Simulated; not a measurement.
**One base run on ZnF2 (P4_2/mnm, 6 atoms in the cell) and variants with one or two settings moved**

```
CELL_PARAMETERS angstrom
      4.58584     0.00000     0.00000
      0.00000     4.58584     0.00000
      0.00000     0.00000     3.05488
ATOMIC_POSITIONS crystal
  Zn 0.50000 0.50000 0.50000
  Zn 0.00000 0.00000 0.00000
  F  0.69686 0.69686 0.00000
  F  0.30314 0.30314 0.00000
  F  0.80314 0.19686 0.50000
  F  0.19686 0.80314 0.50000
```

Base run A: the program with HSE06, default PAW files made with PBE, self-consistent single point.

Its settings: basis.ecutwfc = 420 eV; kpoints.mp_grid.grid = 4 4 6; hamiltonian.xc = hse06; hamiltonian.pseudopotentials = {kind: paw} (the program's default PAW files); scf.occupations.method = fermi_dirac; scf.occupations.width = 0.01 eV.

The starting cell comes from a database of computed structures (which also holds hypothetical and non-ambient phases and stackings), without a prior relaxation at this level. Its lattice was rescaled by a random factor within 2.5 % of one. In the base run, with a pressure of about 13 GPa the cell is away from its equilibrium volume at this level. The program's pressure includes its estimate of the finite-basis (Pulay) stress.

ΔF is the free energy per atom less that of run A. A dash stands where there is no value to compare (another energy zero or no entropy term, no result, no spin, no clean gap, or a mesh too coarse for one). Absolute energies have different zeros for different potentials, functionals, Hubbard and dispersion terms and are not compared across them.

Runs:
- B: hamiltonian.xc: hse06 → pbe [PBE]
- C: hamiltonian.xc: hse06 → pbe0 [PBE0]
- D: kpoints.mp_grid.grid: 4 4 6 → 5 5 7; kpoints.mp_grid.shift: default → 0.5 0.5 0.5
- E: scf.convergence.dr2_threshold: default (1e-07 eV) → 1e-12 eV
- F: scf.mixing.preconditioner: default (the program chose none) → resta; scf.mixing.eps_inf: default → 3
- G: scf.self_checks: default → high
- H: scf.mixing.algorithm: default (the program chose MSR1) → anderson; scf.mixing.beta: default → 0.5

```csv
run,ΔF (meV/atom),pressure (GPa),largest force (eV/Å),gap on the mesh (eV)
A,0.00,13.10,0.104,6.355
B,–,17.74,0.154,3.719
C,–,12.87,0.103,7.105
D,0.01,13.10,0.104,6.892
E,0.00,13.11,0.104,6.355
F,0.00,13.10,0.104,6.355
G,0.00,13.10,0.104,6.355
H,0.00,13.11,0.104,6.355
```

The gap on the mesh is the smallest one among the sampled k-points. Run D's half-shifted mesh leaves out Γ, so its larger gap (6.892 against 6.355 eV) comes from the sampling and is no change in the bands.

Run E against A: The free energy is nearly the same (within 1 meV/atom), the pressure moves little (13.10 to 13.11 GPa), the largest force stays at 0.104 eV/Å and the gap on the mesh stays at 6.355 eV.

Run C against A: The pressure goes from 13.10 to 12.87 GPa, the largest force moves little (0.104 to 0.103 eV/Å) and the gap on the mesh goes from 6.355 to 7.105 eV.

Keys are those of the program.
